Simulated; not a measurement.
# PbTiO3: uniaxial stress, 5 GPa tension along z

The parent structure is PbTiO₃ (space group P4mm, No. 99; a = 3.8382 Å, c = 4.7854 Å, as relaxed with PBE, which strongly overestimates the tetragonal elongation of this ferroelectric; the real crystal is much closer to cubic, so the response below belongs to the PBE cell). Axes: x, y, z lie along a, b, c of the conventional cell.

It is then changed as follows: uniaxial stress, 5 GPa tension along z, with the cell and atoms free to relax against it.

Method: PBE (PAW; 420 eV plane waves; scalar-relativistic without spin-orbit coupling), earlier PAW set. Γ-centred 9×9×7 mesh, Fermi–Dirac width 0.05 eV.

The space group remains P4mm (No. 99) and the shortest interatomic distance decreases by 0.012 Å (1.740 Å → 1.728 Å). The energy goes up by 28 meV/atom and the band gap increases by 0.385 eV to 2.36 eV. The gap character remains indirect, X → Z and the smallest direct gap shrinks by 0.20 eV, from 2.89 eV to 2.69 eV. The width of the top valence band falls by 0.364 eV, from 1.37 eV to 1.00 eV and the hole mass (principal values) changes from 0.43, 0.61, 0.99 mₑ (at X) to 0.80, 0.80, 0.90 mₑ (at X). The strain response (xx, yy, zz) comes out as (−1.63, −1.63, +13.60) %.

Final structure:

```yaml
crystal:
  lattice:
    - [3.77568, 0.00000, 0.00000]
    - [0.00000, 3.77568, 0.00000]
    - [0.00000, 0.00000, 5.43646]
  atoms:
    - { symbol: Ti, position: [0.50000, 0.50000, 0.48903] }
    - { symbol: Pb, position: [0.00000, 0.00000, 0.07708] }
    - { symbol: O, position: [0.50000, 0.50000, 0.80679] }
    - { symbol: O, position: [0.50000, 0.00000, 0.36655] }
    - { symbol: O, position: [0.00000, 0.50000, 0.36655] }
```

Spin-orbit coupling, missing from the scalar runs, can matter with Pb. Masses are band curvatures over ±0.01 Å⁻¹ around the edge. Stability under load was not tested beyond the relaxation. The final runs are not spin-polarised.
